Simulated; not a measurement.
**Response to strain in Li2Se**

Consider Li2Se in the anti-fluorite structure (space group Fm-3m, No. 225; a = 6.006 Å). Axes: x, y, z lie along the cube axes.

Strains are applied to the cell and any free atomic positions relax; under biaxial strain the out-of-plane vector relaxes too.

Computed with PBE (PAW, no spin-orbit coupling).

```csv
"biaxial strain, plane normal [001], relaxed out of plane (%)",band gap (eV)
-3,2.82
-2.5,2.85
-2,2.88
-1.5,2.91
-1,?
-0.5,2.96
0,2.98
```

### Question
Fit E_g = E₀ + Dε (ε in %) to the rows shown and predict the withheld row.

### Answer
Least squares on the printed values gives E₀ = 2.98 eV, D = 53.7 meV per % of strain (largest residual 0.01 eV); this predicts 2.93 eV, and the run gives 2.93 eV, in agreement.

Whether these cells are dynamically stable was not tested.
